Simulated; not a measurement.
The reference is PbSe in the rock salt structure (space group Fm-3m, No. 225; a = 6.1016 Å). Axes: x, y, z lie along the cube axes.

Computed with PBEsol, PAW, 420 eV (no SOC).

Before the change:

The band gap is 0.17 eV.

Now apply this change: a free-standing slab of 7 layers (14 atoms, 2 a layer) is cut normal to the z axis, with 15 Å of vacuum and the in-plane cell held at bulk.

### Question
How does this affect the excess energy per area of both faces, band gap and gap character?

### Answer
The excess energy per area of both faces (slab less bulk energy over the cell's area: twice a surface energy) amounts to 0.52 J/m²; the band gap rises by 0.34 eV (0.17 eV → 0.51 eV); the gap character amounts to direct at X.

The excess energy carries the mismatch between the slab's and the bulk's meshes. Spin-orbit coupling, missing from the scalar runs, can matter with Pb. No phonon test of stability was made. The zero or small gap of PbSe can change with the level of theory. Labels are those of the standard path for the cell's own space group.
